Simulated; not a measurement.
Cost and result by functional for the surface energy, mean of two unlike faces, of the (10-10) surface of rhombohedral GeTe in its 1x1 cell (cut with top plane Ge + Te, bottom plane Ge + Te), relaxed from an ideal cut (the real face may reconstruct), with unlike faces, outermost plane spacing 1.22 Å in the ideal cut (in the relaxation 3 Ge–Te bonds formed; 1 Ge–Te bonds broke), in the program (plane waves, PAW). Single points on the PBE structure, on one kind of machine; costs are rough ratios of the slab run's core time (references not counted) to the cheapest single point. r2SCAN's cost holds its higher cutoff (500 against 420 eV). Differences are taken against r2SCAN for comparison alone: no measured value is at hand, so the table doesn't rank accuracy.

Slab: 20 atoms, Ge10Te10, 11.0 Å thick at the start; k 6x3x1, smearing 0.025 eV, dipole-corrected; all atoms relaxed; symmetry of the start imposed; no spin, no spin-orbit, no U. These notes are the PBE run's.

| functional | relative cost | surface energy, mean of two unlike faces, (J/m²) | less r2SCAN (J/m²) |
|---|---|---|---|
| LDA | 1 | 0.50 | 0.19 |
| RPBE | 1 | 0.14 | -0.17 |
| PBEsol | 1 | 0.42 | 0.10 |
| r2SCAN | 3 | 0.32 | 0.00 |
| PBE (the relaxed run's value) | – | 0.28 | -0.04 |

The values span 0.36 J/m², while the single points' costs differ by a factor of roughly 3. Differences are of unrounded values.

The program is a first-principles code.
